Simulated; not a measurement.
# By hand: energy of one form of BeSnN2 over another

Subject: the energy of one form of BeSnN2 over another. The value is E(A) − E(B), in meV per atom.

A: BeSnN2 (R-3m), 4 atoms in the cell; this is a structure built by hand that this text hasn't matched to a measured one.
```
BeSnN2
1.0
   -1.52002     2.63275     0.00000
   -3.04003     0.00000     0.00000
   -1.52002     0.87758     4.78848
Be Sn N
1 1 2
Direct
  0.00000   0.00000   0.00000
  0.50000   0.50000   0.50000
  0.74246   0.74246   0.77261
  0.25754   0.25754   0.22739
```

B: BeSnN2 (Pna2₁), 16 atoms in the cell; this is a structure built by hand that this text hasn't matched to a measured one.
```
BeSnN2
1.0
    0.00000     0.00000     5.10271
    5.48534     0.00000     0.00000
    0.00000     6.22734     0.00000
Sn Be N
4 4 8
Direct
  0.99696   0.60407   0.87798
  0.49696   0.39593   0.12202
  0.49696   0.89593   0.37798
  0.99696   0.10407   0.62202
  0.99941   0.07530   0.12477
  0.49941   0.92470   0.87523
  0.49941   0.42470   0.62477
  0.99941   0.57530   0.37523
  0.40567   0.60504   0.85065
  0.90567   0.39496   0.14935
  0.90567   0.89496   0.35065
  0.40567   0.10504   0.64935
  0.34398   0.55070   0.40038
  0.84398   0.44930   0.59962
  0.84398   0.94930   0.90038
  0.34398   0.05070   0.09962
```

Setting: static, neutral cells (PAW) whose structures rest at the PBE+D3(BJ) level. The program runs with its default PAW set. Other levels take these structures. The lattices are those relaxed with PBE+D3(BJ), so at other levels the solids can be strained, which adds to the spread. The runs are scalar-relativistic, without spin-orbit coupling. No phonons were computed, so the higher form may be unstable once its symmetry is let go.

Total energies of the cells in eV, at zero smearing width. They compare only within one column; the weights balance every element.

| cell | atoms | weight | PBE+D3(BJ) | PBEsol |
|---|---|---|---|---|
| A: BeSnN2 (R-3m) | 4 | +4 | -6885.24763 | -6796.81840 |
| B: BeSnN2 (Pna2₁) | 16 | −1 | -27549.18296 | -27195.19977 |

PBE+D3(BJ): 4 × (-6885.24763) − (-27549.18296) = 8.192 eV; dividing by 16 atoms gives 512 meV/atom.

PBEsol: 4 × (-6796.81840) − (-27195.19977) = 7.926 eV; dividing by 16 atoms gives 495 meV/atom.

What follows from the PBE+D3(BJ) value: Against the thermal energy at 300 K, k_BT = 25.9 meV, the difference of 512.0 meV per atom is 20 k_BT. To turn the order at 1000 K, where k_BT = 86.2 meV, the higher one would need 5.9 k_B per atom more entropy.
